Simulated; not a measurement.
Consider BP in the zinc blende structure (space group F-43m, No. 216; a = 4.520 Å).

It is then changed as follows: full substitution P → Au, then cell and atoms are relaxed.

Levels (PAW): PBEsol (420 eV, no SOC); PBEsol+SOC (420 eV, with spin-orbit coupling).

The geometry is relaxed with PBEsol.

| Quantity | Value |
|---|---|
| PBEsol pressure | 0.0 GPa |

With PBEsol+SOC at the same geometry, the pressure goes from zero to -1.2 GPa.

Single points use the geometry relaxed with PBEsol. Differences between runs with and without spin-orbit coupling are approximate. No phonon test of stability was made. As relaxed here, AuB is a hypothetical phase, not in the database extracts checked. The runs without spin-orbit coupling are not spin-polarised.
